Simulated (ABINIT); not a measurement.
ABINIT run on YSF (P4/nmm, 6 atoms in the cell): self-consistent single point.

Method of the run: PBEsol, norm-conserving pseudopotentials (PseudoDojo nc-sr-04 PBEsol standard) (plane waves; ABINIT).

The change in words: lattice scaled by 0.98. Reference geometry:
```
CELL_PARAMETERS angstrom
      3.76469     0.00000     0.00000
      0.00000     3.76469     0.00000
      0.00000     0.00000     6.81165
ATOMIC_POSITIONS crystal
  Y  0.00000 0.50000 0.22723
  Y  0.50000 0.00000 0.77277
  S  0.00000 0.50000 0.64557
  S  0.50000 0.00000 0.35443
  F  0.00000 0.00000 0.00000
  F  0.50000 0.50000 0.00000
```

Reference input (self-consistent single point, DFT, PBEsol, plane waves, norm-conserving pseudopotentials (PseudoDojo nc-sr-04 PBEsol standard)): pseudos = [Y.upf, S.upf, F.upf]; ecut = 42 Ha; occopt = 1; ngkpt = 6 6 4; nshiftk = 1; shiftk = 0 0 0; potentials = PseudoDojo nc-sr-04 PBEsol standard; nband = 27; kptopt = 1; nstep = 80; toldfe = 1e-09 Ha. This run's input differs from it in these lines:

```diff
@@ -5,5 +5,5 @@
 rprim
-         3.7646890000    0.0000000000    0.0000000000
-         0.0000000000    3.7646890000    0.0000000000
-         0.0000000000    0.0000000000    6.8116510000
+         3.6893950000    0.0000000000    0.0000000000
+         0.0000000000    3.6893950000    0.0000000000
+         0.0000000000    0.0000000000    6.6754180000
 natom 6
@@ -13,8 +13,8 @@
 xcart
-         0.0000000000    3.5571155772    2.9249397458
-         3.5571155772    0.0000000000    9.9472151008
-         0.0000000000    3.5571155772    8.3098770043
-         3.5571155772    0.0000000000    4.5622778423
+         0.0000000000    3.4859730578    2.8664409595
+         3.4859730578    0.0000000000    9.7482708279
+         0.0000000000    3.4859730578    8.1436794886
+         3.4859730578    0.0000000000    4.4710322988
          0.0000000000    0.0000000000    0.0000000000
-         3.5571155772    3.5571155772    0.0000000000
+         3.4859730578    3.4859730578    0.0000000000
 ecut 42 Ha
```

Log, with long lists cut:

```
--- !BeginCycle
solver: {iscf: 7, nstep: 80, nline: 4, wfoptalg: 0, }
tolerances: {toldfe: 1.00E-09, }
...

     iter   Etot(hartree)      deltaE(h)  residm     vres2
 ETOT  1  -152.95459737523    -1.530E+02 2.242E-01 5.827E+02
 ETOT  2  -153.13760603067    -1.830E-01 8.730E-03 3.084E+02
 ETOT  3  -153.21548020556    -7.787E-02 4.257E-03 4.846E+01
 ETOT  4  -153.22128428286    -5.804E-03 2.904E-03 2.592E+00
 ETOT  5  -153.22145412149    -1.698E-04 1.681E-03 1.994E-01
   [... 2 lines left out ...]
 ETOT  8  -153.22147169501    -2.991E-08 5.993E-04 5.965E-05
 ETOT  9  -153.22147169726    -2.252E-09 4.797E-04 2.059E-07
 ETOT 10  -153.22147169729    -2.646E-11 3.859E-04 1.573E-08
 ETOT 11  -153.22147169729    -2.132E-12 3.736E-04 1.013E-10
 At SCF step   11, etot is converged :
  for the second time, diff in etot=  2.132E-12 < toldfe=  1.000E-09

 Cartesian components of stress tensor (hartree/bohr^3)
  sigma(1 1)= -1.73874444E-04  sigma(3 2)=  0.00000000E+00
  sigma(2 2)= -1.73874444E-04  sigma(3 1)=  0.00000000E+00
  sigma(3 3)= -1.60446253E-04  sigma(2 1)=  0.00000000E+00

 ----iterations are completed or convergence reached----

 reduced coordinates (array xred) for    6 atoms
      -0.000000001091      0.499999998909      0.227229999011
       0.499999998909     -0.000000001091      0.772769996619
      -0.000000001091      0.499999998909      0.645569997179
       0.499999998909     -0.000000001091      0.354429998450
      -0.000000001091     -0.000000001091     -0.000000002185
       0.499999998909      0.499999998909     -0.000000002185
   [... lines left out ...]
 Fermi (or HOMO) energy (eV) =   7.82815   Average Vxc (eV)= -11.36659
   [... lines left out ...]
total_energy        : -1.53221471697288E+02
total_energy_eV     : -4.16936828194903E+03
band_energy         : -1.05770740311021E+01
...

-Cartesian components of stress tensor (GPa)         [Pressure=  4.9839E+00 GPa]
- sigma(1 1)= -5.11556190E+00  sigma(3 2)=  0.00000000E+00
- sigma(2 2)= -5.11556190E+00  sigma(3 1)=  0.00000000E+00
- sigma(3 3)= -4.72049093E+00  sigma(2 1)=  0.00000000E+00

 Calculation completed.
```

The run converged in 11 iterations. Against the reference run the free energy goes up by 6.7 meV/atom, the pressure goes from -2.35 to 4.98 GPa, the largest force goes from 0.125 to 0.240 eV/Å and the gap on the mesh goes from 1.204 to 1.036 eV.

The starting cell comes from a database of computed structures (which also holds hypothetical and non-ambient phases and stackings), without a prior relaxation at this level. Its lattice was rescaled by a random factor within 2.5 % of one. For this run, on top of that: lattice scaled by 0.98. With a pressure of about 5 GPa the cell is away from its equilibrium volume at this level.

Cost on one core of a shared machine: roughly 6 min.
